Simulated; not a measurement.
Take CuI in the zinc blende structure (space group F-43m, No. 216; a = 5.939 Å) as the base. Axes: x, y, z lie along the cube axes.

Method: PBEsol (plane waves to 420 eV, PAW, spin-orbit coupling left out), earlier PAW set.

Strains are applied to the cell and any free atomic positions relax.

One change was made to it. Results:

The band gap increases by 0.054 eV (1.17 eV → 1.23 eV); the pressure (mean of the normal stresses, compression positive) goes up by 1.565 GPa (-0.01 GPa → 1.56 GPa); the gap character remains direct at Γ; the valence-band top at Γ (three highest levels, from the VBM) changes from 0.00, 0.00, 0.00 eV to 0.00, -0.03, -0.06 eV.

**Question.** Name the change that was made.
(A) strain tensor (xx, yy, zz, yz, xz, xy) = (+0.26, −2.10, −1.08, −0.78, +0.54, +0.19) %
(B) strain tensor (xx, yy, zz, yz, xz, xy) = (+0.94, −2.38, −0.73, +0.13, −0.30, −0.31) %
(C) tensor shear ε_yz = −0.34 %
(D) tensor shear ε_xz = −3.27 %

**Answer.** A, strain tensor (xx, yy, zz, yz, xz, xy) = (+0.26, −2.10, −1.08, −0.78, +0.54, +0.19) %. For comparison, the valence-band top at Γ in the other runs: tensor shear ε_xz = −3.27 % gives 0.00, -0.08, -0.11 eV; tensor shear ε_yz = −0.34 % gives 0.00, -0.01, -0.01 eV; strain tensor (xx, yy, zz, yz, xz, xy) = (+0.94, −2.38, −0.73, +0.13, −0.30, −0.31) % gives 0.00, -0.03, -0.07 eV.

With I present, leaving out spin-orbit coupling can change the band edges. No phonon test of stability was made. All final runs are without spin polarisation. k-point labels follow each cell's own Brillouin zone.

The program is an electronic-structure code.
